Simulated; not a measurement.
# A computed series for AlCr2C: pressure series

Consider AlCr₂C (space group P6_3/mmc, No. 194; non-magnetic).

```
AlCr2C
1.0
    2.81185     0.00000     0.00000
   -1.40592     2.43513     0.00000
    0.00000     0.00000    12.59915
Al Cr C
2 4 2
Direct
  0.33333   0.66667   0.75000
  0.66667   0.33333   0.25000
  0.33333   0.66667   0.08437
  0.66667   0.33333   0.58437
  0.66667   0.33333   0.91563
  0.33333   0.66667   0.41563
  0.00000   0.00000   0.00000
  0.00000   0.00000   0.50000
```

Cell and atoms are relaxed at each pressure.

Method: PBEsol, no spin-orbit coupling.

```csv
variant,density,shortest interatomic distance
base,5.50 g/cm³,1.940 Å
pressure −2 GPa,5.45 g/cm³,1.944 Å
pressure −1 GPa,5.48 g/cm³,1.942 Å
pressure 0.3 GPa,5.51 g/cm³,1.940 Å
pressure 0.7 GPa,5.52 g/cm³,1.939 Å
pressure 1.5 GPa,5.54 g/cm³,1.938 Å
pressure 3 GPa,5.58 g/cm³,1.935 Å
pressure 5 GPa,5.64 g/cm³,1.931 Å
pressure 7.5 GPa,?,?
pressure 10 GPa,5.76 g/cm³,1.922 Å
```

Question: Complete the table.

Answer: 
- pressure 7.5 GPa, density: 5.70 g/cm³
- pressure 7.5 GPa, shortest interatomic distance: 1.927 Å

Load acts through the strain it causes; cell and atoms are relaxed under it. Whether these cells are dynamically stable was not tested. No other phases were tried under pressure. Starting moments died away, wholly or in part, for the base; another magnetic solution may exist. All final runs are without spin polarisation.
